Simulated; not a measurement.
# A computed series for AgBr: response to strain

Base system: AgBr in the rock salt structure (space group Fm-3m, No. 225; a = 5.8409 Å). Axes: x, y, z lie along the cube axes.

Strains are applied to the cell and any free atomic positions relax; under biaxial strain the out-of-plane vector relaxes too; under stress the whole cell relaxes.

Calculations: unnamed code, PBE, PAW, cutoff 420 eV, scalar-relativistic without spin-orbit coupling.

| variant | band gap | shortest interatomic distance | gap character |
|---|---|---|---|
| base | 0.69 eV | 2.920 Å | indirect, L → Γ |
| biaxial strain −0.52 %, plane normal [001], relaxed out of plane | (withheld) | 2.905 Å | indirect, N → Γ |
| biaxial strain −0.22 %, plane normal [001], relaxed out of plane | 0.67 eV | (withheld) | indirect, N → Γ |
| biaxial strain +2.36 %, plane normal [001], relaxed out of plane | 0.58 eV | 2.846 Å | indirect, N → Γ |
| isotropic strain −3.71 % | 0.67 eV | 2.812 Å | indirect, L → Γ |
| isotropic strain −0.93 % | 0.68 eV | 2.893 Å | indirect, L → Γ |
| uniaxial strain ε_xx = +1.38 % | 0.66 eV | 2.920 Å | indirect, N → Γ |
| uniaxial strain ε_yy = +0.97 % | 0.66 eV | 2.920 Å | indirect, N → Γ |
| uniaxial strain ε_yy = +1.28 % | 0.66 eV | 2.920 Å | indirect, N → Γ |
| uniaxial stress, 1 GPa compression along z | 0.58 eV | (withheld) | indirect, N → Γ |

### Question
Some entries are withheld; estimate them.

### Answer

- biaxial strain −0.52 %, plane normal [001], relaxed out of plane, band gap: 0.65 eV
- biaxial strain −0.22 %, plane normal [001], relaxed out of plane, shortest interatomic distance: 2.914 Å
- uniaxial stress, 1 GPa compression along z, shortest interatomic distance: 2.836 Å

Beyond what the load breaks, stability against distortions was not tested. Labels are those of the standard path for the cell's own space group.
